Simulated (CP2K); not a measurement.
**A short convergence ladder for KCaF3 (Pm-3m, 5 atoms in the cell)**

```xyz
5
Lattice="4.4683 0.0000 0.0000 0.0000 4.4683 0.0000 0.0000 0.0000 4.4683" Properties=species:S:1:pos:R:3 pbc="T T T"
K      2.2341     2.2341     2.2341
Ca     0.0000     0.0000     0.0000
F      0.0000     2.2341     0.0000
F      2.2341     0.0000     0.0000
F      0.0000     0.0000     2.2341
```

Base method: LDA (Pade form), GPW, DZVP-MOLOPT-SR-GTH basis, GTH-PADE potentials (GTH_POTENTIALS) run with CP2K.

Base settings: CUTOFF = 550 Ry; REL_CUTOFF = 50 Ry; KPOINTS/SCHEME = MONKHORST-PACK 3 3 3; XC_FUNCTIONAL = PADE; K/BASIS_SET = DZVP-MOLOPT-SR-GTH; K/POTENTIAL = GTH-PADE-q9; Ca/BASIS_SET = DZVP-MOLOPT-SR-GTH; Ca/POTENTIAL = GTH-PADE-q10; F/BASIS_SET = DZVP-MOLOPT-SR-GTH; F/POTENTIAL = GTH-PADE-q7.

**The size of the supercell around a displaced atom**

On KCaF3 (Pm-3m, 5 atoms in the cell), and larger cells.

In this ladder: SMEAR/METHOD = FERMI_DIRAC; ELECTRONIC_TEMPERATURE = 580.23 K.

Steps: 1 x 1 x 1 supercell, one F atom moved by 0.02 angstrom along z; then the same in 2 x 1 x 1, 2 x 2 x 1 and 2 x 2 x 2 supercells, with 2 k-points in place of 3 along each doubled axis and the mesh centred on Γ. The moved F atom sits between two Ca atoms along z, so only the last step lengthens the cell along the displacement.

Only quantities that move along the ladder and can be compared are tabulated.

| atoms | largest change of a force by the displacement (eV/Å) |
|---|---|
| 5 | 0.2419 |
| 10 | 0.2419 |
| 20 | 0.2418 |
| 40 | 0.2720 |

Smallest size that holds the largest change of a force by the displacement within 0.005 eV/Å: not settled: the last two steps still differ by 0.030 eV/Å, over half the tolerance, so the ladder does not show it.

On the base run: the starting cell comes from a database of computed structures (which also holds hypothetical and non-ambient phases and stackings), without a prior relaxation at this level. Its lattice was rescaled by up to half a per cent. Values carry the incompleteness of an atom-centred basis. In the base run, with a pressure of about -4 GPa the cell is away from its equilibrium volume at this level.

Left out of this page: 1 run of the series stopped by limits of time or memory.
